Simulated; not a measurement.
**CsPbBr3, pressure series**

The reference is CsPbBr$_{3}$ in the cubic perovskite structure (space group Pm-3m, No. 221; a = 6.0028 Å).

Cell and atoms are relaxed at each pressure.

Levels (PAW, earlier PAW set): PBE (420 eV, without spin-orbit coupling); PBEsol (420 eV, spin-orbit coupling left out).

The base cell above is that of PBE; each level relaxes its own structures.

| case | band gap, PBE | band gap, PBEsol |
|---|---|---|
| pressure −2 GPa | 2.17 eV | ? |
| pressure −1 GPa | 1.98 eV | 1.64 eV |
| pressure 3 GPa | 1.30 eV | ? |
| pressure 7 GPa | 0.74 eV | ? |
| pressure 15 GPa | zero | zero |
| pressure 30 GPa | zero | ? |
| pressure 50 GPa | zero | zero |
| pressure 75 GPa | zero | zero |

Question: What belongs in the blanks?

Answer: 
- pressure −2 GPa, band gap, PBEsol: 1.87 eV
- pressure 3 GPa, band gap, PBEsol: 0.93 eV
- pressure 7 GPa, band gap, PBEsol: 0.37 eV
- pressure 30 GPa, band gap, PBEsol: zero

The two levels differ by at most about 0.38 eV. They put the cases in the same order.

A case with no gap was solved on a k-mesh chosen for an insulator, which is coarse for it. With Pb present, leaving out spin-orbit coupling can change the band edges. Load acts through the strain it causes; cell and atoms are relaxed under it. Stability against distortions was not tested. No other phases were tried under pressure. The final runs are not spin-polarised. Many cubic perovskites are stable only at high temperature; tilts and polar distortions were not tested. This is not the structure that CsPbBr3 has at room temperature and ambient pressure. A zero or small gap of CsPbBr3 under pressure 15 GPa, CsPbBr3 under pressure 30 GPa and CsPbBr3 under pressure 50 GPa can be the functional's error rather than a property of the material.
